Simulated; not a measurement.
BaSnO3 (Pm-3m) under biaxial stress xx = yy (compression positive): band gap by PBEsol with spin-orbit coupling, rigid bands (plane waves, PAW). The unloaded cell, whose axes the loads refer to:

```cif
data_BaO3Sn
_chemical_formula_sum 'Ba1 Sn1 O3'
_space_group_name_H-M_alt 'Pm-3m'
_space_group_IT_number 221
_space_group_name_Hall '-P 4 2 3'
_cell_length_a 4.12190
_cell_length_b 4.12190
_cell_length_c 4.12190
_cell_angle_alpha 90.000
_cell_angle_beta 90.000
_cell_angle_gamma 90.000
loop_
_atom_site_label
_atom_site_type_symbol
_atom_site_symmetry_multiplicity
_atom_site_Wyckoff_symbol
_atom_site_fract_x
_atom_site_fract_y
_atom_site_fract_z
_atom_site_occupancy
Ba1 Ba 1 b 0.50000 0.50000 0.50000 1
Sn1 Sn 1 a 0.00000 0.00000 0.00000 1
O1 O 3 d 0.00000 0.00000 0.50000 1
```

```json
[
 {"biaxial stress xx = yy (compression positive) (GPa)": "-2", "volume per atom (Å³)": "14.13", "band gap (eV)": "0.74"},
 {"biaxial stress xx = yy (compression positive) (GPa)": "-1", "volume per atom (Å³)": "14.07", "band gap (eV)": "0.80"},
 {"biaxial stress xx = yy (compression positive) (GPa)": "0", "volume per atom (Å³)": "14.01", "band gap (eV)": "0.86"},
 {"biaxial stress xx = yy (compression positive) (GPa)": "1", "volume per atom (Å³)": "13.95", "band gap (eV)": "0.91"},
 {"biaxial stress xx = yy (compression positive) (GPa)": "2", "volume per atom (Å³)": "13.89", "band gap (eV)": "?"}
]
```

Question: Fit a straight line to band gap against the load over the rows given, and predict the row at 2 GPa.

Answer: The means are x̄ = -0.500 GPa and ȳ = 0.8275; Σ(x − x̄)(y − ȳ) = 0.2850 and Σ(x − x̄)² = 5.000, so the slope is 57.0 meV per GPa, and the rows given lie within 4.0 meV of the line. At 2 GPa the line gives 0.97 eV; the calculation gives 0.96 eV, 1.0 % from it.

 Stresses and pressures are the targets of the relaxation. Gaps are resolved to about 0.01 eV. The structure type is held at every load. Geometry: cell and atoms relaxed with PBEsol.
